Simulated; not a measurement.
SiH3 on the 1x1 (10-10) surface of wurtzite GaN (cut with top plane Ga + N), one in a 2x1 cell, energies for each (33.7 Å²). Energies are against SiH4(g) − ½ H2(g), without zero-point or thermal terms; each row is named by its start. No converged result for: 3 more starts.

Host crystal: wurtzite GaN, with a band gap (PBE, scalar-relativistic without spin-orbit coupling).

These are PBE (plane waves to 420 eV, PAW) values and carry that method's errors.

Set-up: 36 atoms, 9.3 Å thick at the start under the adsorbate (thin: gaps and levels are the slab's own); mesh 3x4x1; 0.01 eV smearing; dipole correction on; 16 atoms held, the rest relaxed; each run with such symmetry as its start has; spin-polarised, no spin-orbit, no U, no dispersion correction.

A negative adsorption energy means that the adsorbate is more stable on the surface than in its reference. Starts that drift may end in the same place. Heights count from the host atoms within 0.3 Å of the top one.

| starting site | E_ads (eV) | height (Å) | nearest host atom (Å) | bonded to | change of the vacuum step (eV) | lateral drift (Å) | moment (μB) |
|---|---|---|---|---|---|---|---|
| hollow Ga-Ga-N-N | -0.57 | 1.78 | N 1.78 | N | -0.15 | 1.9 | 0.5 |
| hollow beside Ga | -0.59 | 1.76 | N 1.78 | N | -0.06 | 1.2 | 0.5 |
| bridge Ga-Ga-Ga-N-N-N (span 3.3 Å) | -0.57 | 1.78 | N 1.78 | N | -0.15 | 2.0 | 0.5 |
